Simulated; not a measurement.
Given:

```yaml
crystal:
  lattice:
    - [0.00000, 3.13459, 3.13459]
    - [3.13459, 0.00000, 3.13459]
    - [3.13459, 3.13459, 0.00000]
  atoms:
    - { symbol: Si, position: [0.00000, 0.00000, 0.00000] }
    - { symbol: Mg, position: [0.25000, 0.25000, 0.25000] }
    - { symbol: Mg, position: [0.75000, 0.75000, 0.75000] }
```

No spin polarisation.

Calculations: r2SCAN, no spin-orbit coupling, earlier PAW set. Settings: 9×9×9 k-points, 0.05 eV Fermi–Dirac smearing.

Question: Predict the gap character, hole mass and band gap.

Answer: The gap character is indirect, Γ → X and the hole mass (degenerate bands, along [100]) is 0.18, 0.34, 0.34 mₑ (at Γ). The band gap is 0.41 eV.

Load acts through the strain it causes; cell and atoms are relaxed under it. Masses are band curvatures over ±0.01 Å⁻¹ around the edge. No phonon test of stability was made. The cell was made from Mg2Si (space group Fm-3m, No. 225) by this change: pressure 2.1 GPa.
